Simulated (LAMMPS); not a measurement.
MD from the melt across the composition of Cu (fcc) with a share x of Cu sites Ni; each row has its own temperature.

Level of theory: classical MD, pair style eam, the elements' _smf7.eam files (smf7); code LAMMPS.

```json
[
 {"x": "0.1", "volume": "14.420 ± 0.001 Å³/atom", "state": "liquid", "enthalpy": "-2.9192 ± 0.0002 eV/atom", "self-diffusion coefficient of Cu (not corrected for cell size)": "(8.70 ± 0.06) × 10^-5 cm²/s", "viscosity": "-", "T (K)": "1950"},
 {"x": "0.25", "volume": "14.483 ± 0.005 Å³/atom", "state": "liquid", "enthalpy": "-3.0168 ± 0.0006 eV/atom", "self-diffusion coefficient of Cu (not corrected for cell size)": "(9.34 ± 0.09) × 10^-5 cm²/s", "viscosity": "1.81 ± 0.05 mPa s", "T (K)": "2030"},
 {"x": "0.5", "volume": "14.395 ± 0.004 Å³/atom", "state": "liquid", "enthalpy": "-3.1784 ± 0.0004 eV/atom", "self-diffusion coefficient of Cu (not corrected for cell size)": "(9.4 ± 0.3) × 10^-5 cm²/s", "viscosity": "2.1 ± 0.2 mPa s", "T (K)": "2160"},
 {"x": "0.75", "volume": "14.089 ± 0.004 Å³/atom", "state": "liquid", "enthalpy": "-3.3416 ± 0.0008 eV/atom", "self-diffusion coefficient of Cu (not corrected for cell size)": "(8.8 ± 0.2) × 10^-5 cm²/s", "viscosity": "-", "T (K)": "2290"},
 {"x": "0.9", "volume": "13.789 ± 0.003 Å³/atom", "state": "liquid", "enthalpy": "-3.4459 ± 0.0007 eV/atom", "self-diffusion coefficient of Cu (not corrected for cell size)": "(9.4 ± 0.3) × 10^-5 cm²/s", "viscosity": "-", "T (K)": "2370"}
]
```

Caution: a run this short can hold a crystal over, or a liquid under, the potential's own melting point, which these runs don't give.

States go by the mean squared displacement: a species diffuses where it passes 1.5 Å², still rises and gives D over 1e-6 cm²/s; a crystal has left its structure where atoms lie 0.35 Å off their sites on average or a cubic box changes its shape by 3 %, or the axial ratios of another lie 8 % off the starting cell's, which the potential's own relaxation can also do.

Errors of D are the spread over four groups of atoms in one short run; a floor of about 5 %, a picked value, is safer.

Errors shown are sampling errors alone.
